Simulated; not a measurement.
Consider CdS in the zinc blende structure (space group F-43m, No. 216; a = 5.825 Å). Axes: x, y, z lie along the cube axes.

Now apply this change: compressive biaxial strain of 0.91 % in the plane normal to [001], as in epitaxy on a mismatched substrate; the out-of-plane cell vector and the atoms relax.

Levels (PAW, earlier PAW set): PBEsol (420 eV, no SOC); r2SCAN (500 eV, no spin-orbit coupling); HSE06 (420 eV, no SOC); PBEsol+SOC (420 eV, spin-orbit coupling included); HSE06+SOC (420 eV, noncollinear with spin-orbit coupling).

One geometry, relaxed with PBEsol, under each level:

The valence-band top lists the three highest levels at Γ (Kramers pairs under SOC), from the VBM.

```json
[
 {"level": "PBEsol", "band gap": "1.00 eV", "lowest conduction level above the VBM at special points": "Γ 1.00 eV; N 2.87 eV; X 3.33 eV; M 3.41 eV", "valence-band top at Γ": "0.00, 0.00, -0.07 eV", "electron mass": "0.11 mₑ (at Γ)", "pressure": "0.30 GPa"},
 {"level": "r2SCAN", "band gap": "1.59 eV", "lowest conduction level above the VBM at special points": "Γ 1.59 eV; N 3.46 eV; X 3.78 eV; M 3.87 eV", "valence-band top at Γ": "–", "electron mass": "0.16 mₑ (at Γ)", "pressure": "2.12 GPa"},
 {"level": "HSE06", "band gap": "2.16 eV", "lowest conduction level above the VBM at special points": "Γ 2.16 eV; N 4.09 eV; X 4.39 eV", "valence-band top at Γ": "–", "electron mass": "–", "pressure": "–"},
 {"level": "PBEsol+SOC", "band gap": "0.98 eV", "lowest conduction level above the VBM at special points": "Γ 0.98 eV; N 2.85 eV; X 3.31 eV; M 3.40 eV", "valence-band top at Γ": "0.00, -0.02, -0.09 eV", "electron mass": "0.11 mₑ (at Γ)", "pressure": "0.24 GPa"},
 {"level": "HSE06+SOC", "band gap": "2.14 eV", "lowest conduction level above the VBM at special points": "Γ 2.14 eV; N 4.07 eV; X 4.37 eV", "valence-band top at Γ": "0.00, -0.03, -0.11 eV", "electron mass": "–", "pressure": "–"}
]
```

Single points use the geometry relaxed with PBEsol. Their cutoffs differ, which shifts pressures a little. Differences between runs with and without spin-orbit coupling are approximate. Masses are band curvatures over ±0.01 Å⁻¹ around the edge. No phonon test of stability was made. Labels are those of the standard path for the cell's own space group.
